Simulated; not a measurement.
Starting geometry of a relaxation of a model of amorphous Zr38O80 on silicon (001), as a machine-learned potential (CHGNet) left it. It is a model cell: composition and starting density were chosen by hand.

```yaml
crystal:
  lattice:
    - [10.94000, 0.00000, 0.00000]
    - [0.00000, 10.94000, 0.00000]
    - [0.00000, 0.00000, 22.76105]
  atoms:
    - { symbol: Si, position: [0.11062, 0.10307, 0.02674] }
    - { symbol: Si, position: [0.35535, 0.43435, 0.01239] }
    - { symbol: Si, position: [0.15222, 0.68948, 0.01858] }
    - { symbol: Si, position: [0.39503, 0.87138, 0.01774] }
    - { symbol: Si, position: [0.54957, 0.14276, 0.04230] }
    - { symbol: Si, position: [0.90667, 0.37786, 0.99659] }
    - { symbol: Si, position: [0.66542, 0.65592, 0.02469] }
    - { symbol: Si, position: [0.84248, 0.91164, 0.01694] }
    - { symbol: Si, position: [0.01383, 0.27054, 0.07232] }
    - { symbol: Si, position: [0.33408, 0.06890, 0.03798] }
    - { symbol: Si, position: [0.00463, 0.78943, 0.07377] }
    - { symbol: Si, position: [0.24378, 0.53939, 0.08050] }
    - { symbol: Si, position: [0.54221, 0.35527, 0.04315] }
    - { symbol: Si, position: [0.72655, 0.03830, 0.07794] }
    - { symbol: Si, position: [0.51594, 0.75855, 0.08076] }
    - { symbol: Si, position: [0.79024, 0.51438, 0.06893] }
    - { symbol: Si, position: [0.13474, 0.39354, 0.13422] }
    - { symbol: Si, position: [0.39820, 0.14080, 0.13032] }
    - { symbol: Si, position: [0.13422, 0.90216, 0.13454] }
    - { symbol: Si, position: [0.38457, 0.64400, 0.13950] }
    - { symbol: Si, position: [0.64686, 0.40968, 0.12966] }
    - { symbol: Si, position: [0.87756, 0.15263, 0.12908] }
    - { symbol: Si, position: [0.63384, 0.89258, 0.13833] }
    - { symbol: Si, position: [0.90012, 0.64471, 0.13310] }
    - { symbol: Si, position: [0.00487, 0.02750, 0.18954] }
    - { symbol: Si, position: [0.26617, 0.26837, 0.19038] }
    - { symbol: Si, position: [0.01719, 0.51959, 0.19684] }
    - { symbol: Si, position: [0.25752, 0.77064, 0.19660] }
    - { symbol: Si, position: [0.50584, 0.01631, 0.19621] }
    - { symbol: Si, position: [0.76029, 0.27599, 0.19119] }
    - { symbol: Si, position: [0.51822, 0.52184, 0.19482] }
    - { symbol: Si, position: [0.76914, 0.76703, 0.19228] }
    - { symbol: Si, position: [0.13360, 0.14445, 0.25015] }
    - { symbol: Si, position: [0.38961, 0.39595, 0.25344] }
    - { symbol: Si, position: [0.13989, 0.64535, 0.25929] }
    - { symbol: Si, position: [0.38246, 0.89146, 0.25729] }
    - { symbol: Si, position: [0.63709, 0.14781, 0.25075] }
    - { symbol: Si, position: [0.89036, 0.39127, 0.25459] }
    - { symbol: Si, position: [0.64695, 0.64593, 0.25432] }
    - { symbol: Si, position: [0.88811, 0.89847, 0.25054] }
    - { symbol: Si, position: [0.01381, 0.26475, 0.31575] }
    - { symbol: Si, position: [0.23766, 0.00617, 0.31287] }
    - { symbol: Si, position: [0.02524, 0.79232, 0.31153] }
    - { symbol: Si, position: [0.26432, 0.51146, 0.32200] }
    - { symbol: Si, position: [0.52086, 0.27607, 0.31209] }
    - { symbol: Si, position: [0.75880, 0.01758, 0.31002] }
    - { symbol: Si, position: [0.52530, 0.77858, 0.31067] }
    - { symbol: Si, position: [0.77279, 0.52134, 0.31469] }
    - { symbol: Si, position: [0.16253, 0.35765, 0.37389] }
    - { symbol: Si, position: [0.36098, 0.16047, 0.34641] }
    - { symbol: Si, position: [0.11160, 0.96817, 0.41003] }
    - { symbol: Si, position: [0.36838, 0.60028, 0.40097] }
    - { symbol: Si, position: [0.60800, 0.44024, 0.36852] }
    - { symbol: Si, position: [0.88928, 0.13085, 0.36944] }
    - { symbol: Si, position: [0.62110, 0.91769, 0.37371] }
    - { symbol: Si, position: [0.91240, 0.64869, 0.36453] }
    - { symbol: Zr, position: [0.95402, 0.61956, 0.89013] }
    - { symbol: Zr, position: [0.31410, 0.07983, 0.72144] }
    - { symbol: Zr, position: [0.62733, 0.26268, 0.94497] }
    - { symbol: Zr, position: [0.86895, 0.15552, 0.50206] }
    - { symbol: Zr, position: [0.10586, 0.57929, 0.61469] }
    - { symbol: Zr, position: [0.18067, 0.46019, 0.91516] }
    - { symbol: Zr, position: [0.16315, 0.68510, 0.46026] }
    - { symbol: Zr, position: [0.65745, 0.82700, 0.92409] }
    - { symbol: Zr, position: [0.64211, 0.68418, 0.45394] }
    - { symbol: Zr, position: [0.48435, 0.16125, 0.56786] }
    - { symbol: Zr, position: [0.22983, 0.91531, 0.59368] }
    - { symbol: Zr, position: [0.40817, 0.40604, 0.81457] }
    - { symbol: Zr, position: [0.90772, 0.11227, 0.91123] }
    - { symbol: Zr, position: [0.00663, 0.85564, 0.68890] }
    - { symbol: Zr, position: [0.38322, 0.90107, 0.46572] }
    - { symbol: Zr, position: [0.66885, 0.38530, 0.52442] }
    - { symbol: Zr, position: [0.75321, 0.67279, 0.61401] }
    - { symbol: Zr, position: [0.56421, 0.11369, 0.82868] }
    - { symbol: Zr, position: [0.86772, 0.84884, 0.47706] }
    - { symbol: Zr, position: [0.05724, 0.20116, 0.61914] }
    - { symbol: Zr, position: [0.18798, 0.65776, 0.78908] }
    - { symbol: Zr, position: [0.36237, 0.70667, 0.91597] }
    - { symbol: Zr, position: [0.29902, 0.36666, 0.65334] }
    - { symbol: Zr, position: [0.97269, 0.44924, 0.46794] }
    - { symbol: Zr, position: [0.24060, 0.21466, 0.48636] }
    - { symbol: Zr, position: [0.79751, 0.86753, 0.79168] }
    - { symbol: Zr, position: [0.47309, 0.82031, 0.79225] }
    - { symbol: Zr, position: [0.42151, 0.63685, 0.55012] }
    - { symbol: Zr, position: [0.12649, 0.28193, 0.78217] }
    - { symbol: Zr, position: [0.83006, 0.31489, 0.80765] }
    - { symbol: Zr, position: [0.65188, 0.55098, 0.86945] }
    - { symbol: Zr, position: [0.53987, 0.60852, 0.70770] }
    - { symbol: Zr, position: [0.58308, 0.18269, 0.42292] }
    - { symbol: Zr, position: [0.78448, 0.02044, 0.63426] }
    - { symbol: Zr, position: [0.12376, 0.93123, 0.83619] }
    - { symbol: Zr, position: [0.90642, 0.54856, 0.72633] }
    - { symbol: Zr, position: [0.58236, 0.27318, 0.68815] }
    - { symbol: Zr, position: [0.28704, 0.16061, 0.93222] }
    - { symbol: O, position: [0.47174, 0.43372, 0.68697] }
    - { symbol: O, position: [0.06401, 0.74532, 0.84725] }
    - { symbol: O, position: [0.32285, 0.74998, 0.41158] }
    - { symbol: O, position: [0.82129, 0.26682, 0.96037] }
    - { symbol: O, position: [0.06253, 0.17953, 0.53211] }
    - { symbol: O, position: [0.54822, 0.39373, 0.88431] }
    - { symbol: O, position: [0.81149, 0.96101, 0.94512] }
    - { symbol: O, position: [0.27475, 0.24977, 0.39238] }
    - { symbol: O, position: [0.58588, 0.32656, 0.59953] }
    - { symbol: O, position: [0.29686, 0.79552, 0.83847] }
    - { symbol: O, position: [0.50564, 0.77819, 0.50302] }
    - { symbol: O, position: [0.41145, 0.19581, 0.66349] }
    - { symbol: O, position: [0.25966, 0.33635, 0.97402] }
    - { symbol: O, position: [0.51294, 0.99800, 0.41557] }
    - { symbol: O, position: [0.27029, 0.78466, 0.99222] }
    - { symbol: O, position: [0.76725, 0.72122, 0.52951] }
    - { symbol: O, position: [0.11115, 0.38900, 0.62503] }
    - { symbol: O, position: [0.78923, 0.73385, 0.86431] }
    - { symbol: O, position: [0.89746, 0.73645, 0.74656] }
    - { symbol: O, position: [0.73011, 0.18201, 0.86258] }
    - { symbol: O, position: [0.43524, 0.20941, 0.48306] }
    - { symbol: O, position: [0.21454, 0.02515, 0.46118] }
    - { symbol: O, position: [0.11408, 0.63611, 0.94998] }
    - { symbol: O, position: [0.65959, 0.18032, 0.51613] }
    - { symbol: O, position: [0.51794, 0.56117, 0.39963] }
    - { symbol: O, position: [0.09575, 0.59834, 0.71370] }
    - { symbol: O, position: [0.24845, 0.30510, 0.85658] }
    - { symbol: O, position: [0.47712, 0.15800, 0.90094] }
    - { symbol: O, position: [0.61974, 0.09657, 0.64056] }
    - { symbol: O, position: [0.87765, 0.17962, 0.62252] }
    - { symbol: O, position: [0.27181, 0.77838, 0.53325] }
    - { symbol: O, position: [0.85625, 0.35028, 0.52299] }
    - { symbol: O, position: [0.16857, 0.09203, 0.78107] }
    - { symbol: O, position: [0.63377, 0.62839, 0.95191] }
    - { symbol: O, position: [0.30569, 0.55585, 0.84776] }
    - { symbol: O, position: [0.91816, 0.57527, 0.63385] }
    - { symbol: O, position: [0.83772, 0.99165, 0.54372] }
    - { symbol: O, position: [0.35973, 0.53462, 0.95357] }
    - { symbol: O, position: [0.07732, 0.13530, 0.95303] }
    - { symbol: O, position: [0.07165, 0.57355, 0.52679] }
    - { symbol: O, position: [0.53000, 0.71699, 0.86436] }
    - { symbol: O, position: [0.43416, 0.00292, 0.77948] }
    - { symbol: O, position: [0.54969, 0.52073, 0.79082] }
    - { symbol: O, position: [0.29973, 0.54498, 0.61266] }
    - { symbol: O, position: [0.46986, 0.85944, 0.95044] }
    - { symbol: O, position: [0.13782, 0.36675, 0.44977] }
    - { symbol: O, position: [0.83419, 0.82785, 0.63577] }
    - { symbol: O, position: [0.62699, 0.77449, 0.74768] }
    - { symbol: O, position: [0.78820, 0.18604, 0.42033] }
    - { symbol: O, position: [0.02354, 0.58770, 0.41155] }
    - { symbol: O, position: [0.30706, 0.26766, 0.57180] }
    - { symbol: O, position: [0.97750, 0.05829, 0.42475] }
    - { symbol: O, position: [0.38439, 0.00141, 0.55393] }
    - { symbol: O, position: [0.93153, 0.97056, 0.83890] }
    - { symbol: O, position: [0.11135, 0.77175, 0.62498] }
    - { symbol: O, position: [0.47725, 0.24267, 0.77320] }
    - { symbol: O, position: [0.56974, 0.54298, 0.51975] }
    - { symbol: O, position: [0.55505, 0.67404, 0.62214] }
    - { symbol: O, position: [0.72720, 0.25335, 0.74120] }
    - { symbol: O, position: [0.07686, 0.51455, 0.83319] }
    - { symbol: O, position: [0.70089, 0.87571, 0.43509] }
    - { symbol: O, position: [0.38055, 0.69264, 0.74080] }
    - { symbol: O, position: [0.96732, 0.36819, 0.74403] }
    - { symbol: O, position: [0.32005, 0.93827, 0.66893] }
    - { symbol: O, position: [0.98099, 0.44669, 0.93854] }
    - { symbol: O, position: [0.97999, 0.23083, 0.84040] }
    - { symbol: O, position: [0.63327, 0.37349, 0.43477] }
    - { symbol: O, position: [0.32493, 0.56166, 0.47167] }
    - { symbol: O, position: [0.18197, 0.21978, 0.69202] }
    - { symbol: O, position: [0.26728, 0.39971, 0.74904] }
    - { symbol: O, position: [0.13764, 0.84549, 0.75155] }
    - { symbol: O, position: [0.72537, 0.55865, 0.69340] }
    - { symbol: O, position: [0.23855, 0.01143, 0.88970] }
    - { symbol: O, position: [0.05824, 0.85320, 0.45804] }
    - { symbol: O, position: [0.07585, 0.00829, 0.63791] }
    - { symbol: O, position: [0.85739, 0.97842, 0.71904] }
    - { symbol: O, position: [0.81589, 0.50545, 0.81510] }
    - { symbol: O, position: [0.75724, 0.78030, 0.00265] }
    - { symbol: O, position: [0.63718, 0.93413, 0.83773] }
    - { symbol: O, position: [0.82345, 0.69240, 0.42198] }
```

Method: PBE, scalar-relativistic without spin-orbit coupling (plane waves to 420 eV, PAW). Sampling: the zone centre alone; Fermi-Dirac width 0.05 eV; no spin polarisation. The cell may change along c alone.

Neighbours within Si-Si 2.60 Å, Si-Zr 2.93 Å, Si-O 2.02 Å, Zr-Zr 3.41 Å, Zr-O 2.98 Å, O-O 1.58 Å count as bonded. Two cations that share two anions don't count as bonded, nor two that share one unless they lie closer than Si-Si 2.38 Å, Si-Zr 2.85 Å, Zr-Zr 3.32 Å.

Task: What does the relaxation do?

Result: The energy falls by 62 meV/atom in 30 steps, and the largest force component goes from 1.77 to 0.014 eV/Å. The calculation finished and met its thresholds. The volume changes by -2.7 %, to 2650.8 Å³ (the energy change holds a step of up to some meV/atom where a fresh plane-wave basis is taken at the new cell). Stress components of up to 2.2 GPa stay. Mean coordination at one set of cut-offs (metal atoms count anions alone where O, N, F or Cl are present; crystal and film together): Si 3.93 to 4.02, Zr 5.87 to 6.08, O 3.16 to 3.26. A later run seeded with moments lost them.

Task: Which 12 atoms move most, and how (Å, apart from the cell's own change and a common shift)?

Result: 
| atom | dx | dy | dz |
|---|---|---|---|
| Si10 | -1.03 | -0.52 | 0.63 |
| O155 | 0.35 | -0.63 | -0.64 |
| Zr82 | 0.70 | -0.05 | 0.43 |
| O174 | 0.55 | -0.35 | 0.49 |
| O142 | -0.52 | -0.06 | -0.41 |
| O108 | 0.49 | -0.31 | 0.30 |
| Zr59 | 0.09 | 0.44 | -0.45 |
| O148 | 0.47 | 0.24 | 0.33 |
| Si52 | 0.22 | 0.43 | -0.36 |
| O128 | -0.53 | 0.26 | -0.03 |
| Zr65 | 0.35 | -0.46 | 0.11 |
| Zr80 | -0.34 | 0.40 | 0.24 |
